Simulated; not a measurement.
Take AgI in the rock salt structure (space group Fm-3m, No. 225; a = 6.0312 Å; a model cell, its experimental status unchecked) as the base.

Now apply this change: a negative pressure, −2 GPa.

Levels (PAW): PBE-D3(BJ) (420 eV, no spin-orbit coupling); HSE06 (420 eV, no spin-orbit coupling); PBE+SOC (420 eV, with spin-orbit coupling).

One geometry, relaxed with PBE-D3(BJ), under each level:

```tsv
level	band gap	lowest conduction level above the VBM at special points	electron mass
PBE-D3(BJ)	0.70 eV	X 0.70 eV; Γ 1.00 eV; K 2.11 eV	0.43 mₑ along k, 0.23 mₑ across (off the special points)
HSE06	…	…	–
PBE+SOC	0.45 eV	X 0.45 eV; Γ 0.76 eV; K 1.86 eV; U 1.86 eV	0.43 mₑ along k, 0.23 mₑ across (off the special points)
```

**Question.** Give the withheld HSE06 results.

**Answer.** 
- HSE06, band gap: 1.84 eV
- HSE06, lowest conduction level above the VBM at special points: X 1.84 eV; Γ 2.19 eV; K 3.25 eV

Single points use the geometry relaxed with PBE-D3(BJ). The hybrid gap comes from the SCF mesh plus the semilocal run's edge points and a few special points and is an upper bound. Differences between runs with and without spin-orbit coupling are approximate. With I present, leaving out spin-orbit coupling can change the band edges. Load acts through the strain it causes; cell and atoms are relaxed under it. Masses are band curvatures over ±0.01 Å⁻¹ around the edge. Along k means along the line from Γ to the band edge. Stability against distortions was not tested. The base started in Pnma and relaxed to Fm-3m at this level. This is not the structure that AgI has at room temperature and ambient pressure.
